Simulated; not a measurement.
## What biaxial strain +1.25 %, plane normal [001], relaxed out of plane does to Ag

Start from Ag in the fcc (Cu type) structure (space group Fm-3m, No. 225; a = 4.148 Å; relaxed with 0.1 eV smearing). Axes: x, y, z lie along the cube axes.

It is then changed as follows: biaxial strain +1.25 %, plane normal [001], relaxed out of plane (Cartesian); in-plane vectors clamped, the third vector and the atoms free.

Calculations: PBE, no spin-orbit coupling. Settings: 27×27×27 k-points, 0.1 eV Fermi–Dirac smearing.

```tsv
quantity	base	changed	shift
volume per atom	17.85 Å³	17.95 Å³	+0.108 Å³
space group	Fm-3m (No. 225)	I4/mmm (No. 139)	–
shortest interatomic distance	2.933 Å	2.925 Å	-0.0087 Å
energy relative to the base (free energy F)	0 meV/atom	+1.1 meV/atom	+1.1 meV/atom
pressure (mean of the normal stresses, compression positive)	0.0 GPa	-0.5 GPa	-0.5 GPa
band gap	zero	zero	–
out-of-plane strain	–	-1.87 %	–
ratio −ε⊥/ε∥	–	1.49	–
mean in-plane stress (compression positive)	–	-0.8 GPa	–
```

Stability against distortions was not tested.
